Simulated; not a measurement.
Input of the mobility step, r2SCAN, finite-displacement electron-phonon coupling, linearised Boltzmann equation run with an electronic-structure code, Si (Fd-3m). Condition of this run: hydrostatic pressure 4 GPa (the target of the relaxation).

Input:
```
crystal:
  lattice:
    - [0.0, 2.6878511433, 2.6878511433]
    - [2.6878511433, 0.0, 2.6878511433]
    - [2.6878511433, 2.6878511433, 0.0]
  atoms:
    - { symbol: Si, position: [0.0, 0.0, 0.0] }
    - { symbol: Si, position: [0.25, 0.25, 0.25] }
kpoints:
  mp_grid: { grid: [8, 8, 8] }
hamiltonian:
  xc: r2scan
  pseudopotentials: { kind: paw }
scf:
  occupations: { method: fixed }
phonons:
  supercell: [4, 4, 4]
  carrier_mobility: { temperatures: [150, 200, 250, 300, 350, 400, 500, 600] }
```

An excerpt of its output:

```
--- Carrier mobility (electrons): potentials and phonons of a 4×4×4 supercell ---
  scattering by the run's harmonic phonons alone; scattering by impurities, by other carriers and their screening is left out, and so is spin–orbit coupling
  band edge at 7.1859 eV
  valley at (0.0000 0.4231 0.4231), 6 points alike, 0.00 meV above the edge
  a displaced site's charge and quadrupole, each over the dielectric constant: up to 0.000 e and 0.539 e·Å; the charges' sum missed by 0.103 e
  the run chose the mesh 104×104×104 (1.5 steps from a valley's bottom to the thermal energy of 150 K, as the couplings on a denser one leave too little of the memory); type phonons.carrier_mobility.mesh for another
  mobility, cm²/(V·s), of a tensor a third of its trace; what the velocities' spread within the cells of the mesh adds; mean energy transported, in kT; Lorenz number, in (k/e)²:
           mesh  steps/k_T     T (K)         cm⁻³     solution         MRTA        SERTA  in cells    energy    Lorenz
    104×104×104       1.51    150.00          few     7.4113e3     7.3802e3     7.0962e3    7.37 %     1.823     1.411
    104×104×104       1.75    200.00          few     4.0183e3     4.0054e3     3.8673e3    5.60 %     1.750     1.265
    104×104×104       1.95    250.00          few     2.4366e3     2.4306e3     2.3563e3    4.59 %     1.696     1.230
    104×104×104       2.14    300.00          few     1.6086e3     1.6054e3     1.5616e3    3.93 %     1.660     1.243
    104×104×104       2.31    350.00          few     1.1314e3     1.1296e3     1.1018e3    3.47 %     1.636     1.273
    104×104×104       2.47    400.00          few     8.3482e2     8.3371e2     8.1493e2    3.12 %     1.620     1.309
    104×104×104       2.76    500.00          few     5.0336e2     5.0285e2     4.9319e2    2.63 %     1.605     1.387
    104×104×104       3.03    600.00          few     3.3373e2     3.3346e2     3.2790e2    2.29 %     1.603     1.465
       52×52×52       0.76    150.00          few     7.8475e3     7.8145e3     7.7188e3   29.30 %     1.755     1.418
       52×52×52       0.87    200.00          few     4.1325e3     4.1188e3     4.0656e3   22.50 %     1.716     1.274
       52×52×52       0.98    250.00          few     2.4753e3     2.4690e3     2.4378e3   18.52 %     1.677     1.238
       52×52×52       1.07    300.00          few     1.6250e3     1.6217e3     1.6021e3   15.90 %     1.649     1.250
       52×52×52       1.16    350.00          few     1.1399e3     1.1380e3     1.1249e3   14.02 %     1.629     1.279
       52×52×52       1.24    400.00          few     8.3981e2     8.3864e2     8.2946e2   12.60 %     1.616     1.314
       52×52×52       1.38    500.00          few     5.0567e2     5.0514e2     5.0015e2   10.59 %     1.604     1.390
       52×52×52       1.51    600.00          few     3.3515e2     3.3486e2     3.3190e2    9.23 %     1.603     1.467
  SERTA leaves out what is scattered into a state
  not converged in the mesh: from the mesh of half the divisions the mobility moves by up to 5.89 %; 7.4 % of it stand in the velocities' spread within the cells; MRTA moves by up to 5.88 %
  the changes of the potential over all sites missed a rigid shift's by 0.01 % (the site terms' by 0.41 %, the kinetic term's by 0.09 %)
  the long waves of the potentials, up to 0.506 1/Å, are read off 3 elongated supercells
  the phonons are corrected at the wavevectors of the elongated supercells: the repeat alone misses a frequency there by up to 8.20 %, and what leaves one of them out by up to 5.41 %
```

Scattering by harmonic phonons alone: no impurities, screening or carrier-carrier scattering, bands fixed at 0 K. From a coarser fine mesh the full solution and MRTA move by up to 6 %, SERTA by more. The mesh was bound by memory.
